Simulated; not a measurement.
Take MgO in the rock salt structure (space group Fm-3m, No. 225; a = 4.254 Å) as the base. Axes: x, y, z lie along the cube axes.

Calculations: unnamed code, PBE, PAW, cutoff 420 eV, without spin-orbit coupling.

The change: tensor shear ε_xy = +2.50 % (engineering shear γ = 0.0500); the atoms relax in the strained cell.

Q: Predict the stress tensor and what it implies for the stiffness.

A: Stress of the strained cell less that of the base (GPa, compression positive):
```
   0.29   -7.09    0.00
  -7.09    0.29    0.00
   0.00    0.00   -0.23
```

Then −Δσ/γ with γ = 2ε = 0.0500 gives secant stiffness values (nonlinear terms included at this strain): C66 ≈ 142 GPa.

As a check, the harmonic strain energy −½ V₀ Δσ:ε is 11 meV/atom; the computed energy rise is 11 meV/atom.

No phonon test of stability was made. The base started in P3_121 and relaxed to Fm-3m at this level.
